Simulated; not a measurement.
A periodic model of liquid or glassy (it is in mid-quench) germanium telluride (Ge$_{30}$Te$_{30}$): The frame is taken from the quench, at a set temperature of 833 K (mean kinetic temperature of the ramp that ends there 873 K), run with the CHGNet potential and a short-range wall. The volume is set by the preparation, not predicted. It is a model cell: composition and starting density were chosen by hand, and all elements were melted together. Levels lie close to the Fermi energy in this frame, and no moments were tried. The stretch lasted under a few ps.

```yaml
crystal:
  lattice:
    - [11.95624, 0.00000, 0.00000]
    - [0.00000, 11.95624, 0.00000]
    - [0.00000, 0.00000, 11.95624]
  atoms:
    - { symbol: Ge, position: [0.38366, 0.75211, 0.96797] }
    - { symbol: Ge, position: [0.47026, 0.36757, 0.57940] }
    - { symbol: Ge, position: [0.27928, 0.35587, 0.77033] }
    - { symbol: Ge, position: [0.94233, 0.82247, 0.86526] }
    - { symbol: Ge, position: [0.19478, 0.64562, 0.42895] }
    - { symbol: Ge, position: [0.21680, 0.78602, 0.10237] }
    - { symbol: Ge, position: [0.34562, 0.22979, 0.44598] }
    - { symbol: Ge, position: [0.05627, 0.89220, 0.04422] }
    - { symbol: Ge, position: [0.46744, 0.09563, 0.31071] }
    - { symbol: Ge, position: [0.86735, 0.43961, 0.66192] }
    - { symbol: Ge, position: [0.92368, 0.00955, 0.72071] }
    - { symbol: Ge, position: [0.62685, 0.80719, 0.32026] }
    - { symbol: Ge, position: [0.50089, 0.30293, 0.09173] }
    - { symbol: Ge, position: [0.86618, 0.35704, 0.26727] }
    - { symbol: Ge, position: [0.60906, 0.75652, 0.81946] }
    - { symbol: Ge, position: [0.04448, 0.50132, 0.97842] }
    - { symbol: Ge, position: [0.99061, 0.20240, 0.42021] }
    - { symbol: Ge, position: [0.50746, 0.43560, 0.23663] }
    - { symbol: Ge, position: [0.67496, 0.07883, 0.87908] }
    - { symbol: Ge, position: [0.71028, 0.54510, 0.17551] }
    - { symbol: Ge, position: [0.73914, 0.02255, 0.08830] }
    - { symbol: Ge, position: [0.37344, 0.63560, 0.70872] }
    - { symbol: Ge, position: [0.23564, 0.23666, 0.25346] }
    - { symbol: Ge, position: [0.68077, 0.37094, 0.55508] }
    - { symbol: Ge, position: [0.61705, 0.30165, 0.83047] }
    - { symbol: Ge, position: [0.55648, 0.92046, 0.92362] }
    - { symbol: Ge, position: [0.21166, 0.94373, 0.60226] }
    - { symbol: Ge, position: [0.43015, 0.52961, 0.45984] }
    - { symbol: Ge, position: [0.50555, 0.01929, 0.52082] }
    - { symbol: Ge, position: [0.32656, 0.27866, 0.98368] }
    - { symbol: Te, position: [0.99327, 0.86777, 0.54552] }
    - { symbol: Te, position: [0.51421, 0.67271, 0.16718] }
    - { symbol: Te, position: [0.57633, 0.51027, 0.76048] }
    - { symbol: Te, position: [0.93743, 0.62473, 0.74244] }
    - { symbol: Te, position: [0.73920, 0.25671, 0.01755] }
    - { symbol: Te, position: [0.25046, 0.81238, 0.79767] }
    - { symbol: Te, position: [0.49701, 0.79530, 0.56856] }
    - { symbol: Te, position: [0.49724, 0.10606, 0.76745] }
    - { symbol: Te, position: [0.75124, 0.55206, 0.96097] }
    - { symbol: Te, position: [0.75257, 0.86913, 0.70024] }
    - { symbol: Te, position: [0.99644, 0.31661, 0.80507] }
    - { symbol: Te, position: [0.88001, 0.75267, 0.33405] }
    - { symbol: Te, position: [0.26949, 0.51579, 0.96171] }
    - { symbol: Te, position: [0.61025, 0.28773, 0.36557] }
    - { symbol: Te, position: [0.72791, 0.96092, 0.42357] }
    - { symbol: Te, position: [0.75626, 0.80605, 0.02006] }
    - { symbol: Te, position: [0.85438, 0.12662, 0.27583] }
    - { symbol: Te, position: [0.52480, 0.98433, 0.13419] }
    - { symbol: Te, position: [0.96837, 0.43955, 0.45304] }
    - { symbol: Te, position: [0.18283, 0.17878, 0.61160] }
    - { symbol: Te, position: [0.00537, 0.33611, 0.11151] }
    - { symbol: Te, position: [0.22099, 0.04487, 0.00525] }
    - { symbol: Te, position: [0.27364, 0.82904, 0.30804] }
    - { symbol: Te, position: [0.23438, 0.51452, 0.60184] }
    - { symbol: Te, position: [0.93246, 0.06779, 0.93093] }
    - { symbol: Te, position: [0.12158, 0.02843, 0.35620] }
    - { symbol: Te, position: [0.83488, 0.17295, 0.62457] }
    - { symbol: Te, position: [0.24716, 0.48541, 0.27842] }
    - { symbol: Te, position: [0.00137, 0.66718, 0.15678] }
    - { symbol: Te, position: [0.66410, 0.60715, 0.46676] }
```

Computed with PBE, scalar-relativistic without spin-orbit coupling, PAW (unnamed code default set, large-core Te) (plane waves to 420 eV). Sampling: one k-point at (1/4, 1/4, 1/4); Fermi-Dirac width 0.1 eV; no spin polarisation. One k-point is coarse where levels lie close to the Fermi energy, as here: forces can move by some tenths of an eV/Å on a denser mesh.

Task: What static pressure (without the ions' kinetic part) does the frame have on this sampling and cutoff?

Result: 3.32 GPa

Task: What forces act on the atoms?

Result: 
```csv
atom,Fx,Fy,Fz
Ge1,0.36,-0.43,0.29
Ge2,-0.56,-1.15,0.54
Ge3,-0.15,-0.68,0.06
Ge4,-0.23,-0.02,0.30
Ge5,-0.44,0.32,-0.84
Ge6,0.74,-0.47,0.04
Ge7,-0.17,0.03,0.67
Ge8,-1.00,0.62,-0.18
Ge9,-0.37,0.99,0.93
Ge10,-0.18,-0.66,-0.03
Ge11,1.15,-0.99,-0.10
Ge12,-0.50,-1.40,-0.46
Ge13,0.50,-1.40,-0.78
Ge14,-1.57,0.83,0.22
Ge15,-0.27,-1.42,-0.11
Ge16,-0.55,0.57,-1.20
Ge17,0.59,0.77,1.63
Ge18,-0.28,1.63,0.65
Ge19,2.28,0.04,-0.61
Ge20,-0.33,-0.25,0.76
Ge21,0.54,0.20,0.50
Ge22,0.59,1.12,0.75
Ge23,0.08,-0.13,-0.36
Ge24,0.41,0.52,0.73
Ge25,0.01,-0.03,-0.36
Ge26,-0.97,-0.21,0.24
Ge27,0.19,0.05,-0.41
Ge28,0.07,0.81,-1.11
Ge29,0.17,0.34,-0.04
Ge30,-0.65,-0.05,-0.33
Te31,0.54,-0.02,0.22
Te32,0.02,-0.13,-0.11
Te33,-0.27,0.63,0.12
Te34,0.70,0.81,0.11
Te35,-0.60,1.06,0.43
Te36,-0.50,0.16,-0.30
Te37,-0.28,-0.35,0.05
Te38,-1.73,0.47,-0.81
Te39,0.28,-0.59,-0.29
Te40,-0.09,0.07,-0.51
Te41,0.34,0.61,0.32
Te42,-0.29,-0.01,0.04
Te43,0.61,-0.16,-0.08
Te44,-0.07,-1.35,-0.71
Te45,0.15,1.38,1.37
Te46,0.27,-0.56,-0.13
Te47,-0.71,-0.48,-0.95
Te48,-0.84,-0.36,0.20
Te49,0.46,0.14,0.22
Te50,0.49,0.15,0.21
Te51,1.45,-1.29,-0.25
Te52,0.45,0.08,0.25
Te53,0.63,0.46,0.22
Te54,-1.09,-1.14,0.56
Te55,0.17,0.71,0.41
Te56,0.55,-0.18,-0.46
Te57,-0.63,1.09,-1.20
Te58,0.10,-0.21,-0.17
Te59,0.36,-0.36,-0.22
Te60,0.04,-0.19,0.09
```
(forces in eV/Å)
